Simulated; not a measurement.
## What uniaxial strain ε_zz = +1.50 % does to LiCl

The reference is LiCl in the rock salt structure (space group Fm-3m, No. 225; a = 5.1504 Å). Axes: x, y, z lie along the cube axes.

Perturbation: uniaxial strain ε_zz = +1.50 %, all other strain components held at zero; the atoms relax in the strained cell.

The values are results of PBE (PAW, without spin-orbit coupling), not measurements. k-mesh 11×11×11 (Γ-centred); smearing 0.05 eV (Fermi–Dirac).

```tsv
quantity	base	changed	shift
volume per atom	17.08 Å³	17.33 Å³	+0.256 Å³
space group	Fm-3m (No. 225)	I4/mmm (No. 139)	–
shortest interatomic distance	4.866 bohr	4.866 bohr	0.000 bohr
energy relative to the base (free energy F)	0 meV/atom	+0.6 meV/atom	+0.6 meV/atom
pressure (mean of the normal stresses, compression positive)	0.00 GPa	-0.44 GPa	-0.445 GPa
band gap	6.26 eV	6.15 eV	-0.105 eV
gap character	direct at Γ	direct at Γ	–
electron mass	0.47 mₑ (at Γ)	0.47 mₑ (at Γ)	–
valence-band top at Γ (three highest levels, from the VBM)	–	0.00, -0.04, -0.04 eV	–
valley order (the lowest conduction-band minima on the path, energy above the VBM, named in the base's zone)	Γ 6.26 eV; L along ⟨111⟩ 6.73 eV	Γ 6.15 eV; L along [1-11] 6.69 eV	–
stress (xx, yy, zz, yz, xz, xy; compression positive)	–	(-0.32, -0.32, -0.70, 0.00, 0.00, 0.00) GPa	–
```

Final structure:

```
LiCl
1.0
    0.00000     2.57519     2.61381
    2.57519     0.00000     2.61381
    2.57519     2.57519     0.00000
Li Cl
1 1
Direct
  0.00000   0.00000   0.00000
  0.50000   0.50000   0.50000
```

Masses are band curvatures over ±0.01 Å⁻¹ around the edge. Stability against distortions was not tested. Labels are those of the standard path for the cell's own space group.
